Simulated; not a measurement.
## InP under a change: electrons 1.0×10^21 cm⁻³

Consider InP in the zinc blende structure (space group F-43m, No. 216; a = 5.960 Å).

It is then changed as follows: 0.0529 electrons added to each cell, a density of 1.0×10^21 cm⁻³, with a uniform compensating background at fixed cell and a 300 K Fermi–Dirac width.

Level of theory: plane-wave PAW DFT at the PBE level (unnamed code 420 eV), no spin-orbit coupling. k-mesh 22×22×22 (Γ-centred); smearing 0.0259 eV (Fermi–Dirac).

The gap between the host's bands drops by 0.01 eV (0.44 eV → 0.43 eV) and the gap character is still direct at Γ. The valley order (the lowest conduction-band minima on the path, energy above the VBM, named in the base's zone) becomes Γ 0.43 eV; L along ⟨111⟩ 1.37 eV; X along ⟨100⟩ 1.81 eV (base: Γ 0.44 eV; L along ⟨111⟩ 1.38 eV; X along ⟨100⟩ 1.85 eV) and the Fermi level relative to the doped band's edge (positive inside the band; to 0.05 eV) is +1.15 eV.

Final structure:

```yaml
crystal:
  lattice:
    - [0.00000, 2.97977, 2.97977]
    - [2.97977, 0.00000, 2.97977]
    - [2.97977, 2.97977, 0.00000]
  atoms:
    - { symbol: P, position: [0.75000, 0.75000, 0.75000] }
    - { symbol: In, position: [0.00000, 0.00000, 0.00000] }
```
Cell charge -0.052915.

Charged cell with a jellium background: band edges are those of the host's band count, energies are not comparable with the neutral cell, and many-body gap narrowing is missing. Whether these cells are dynamically stable was not tested.
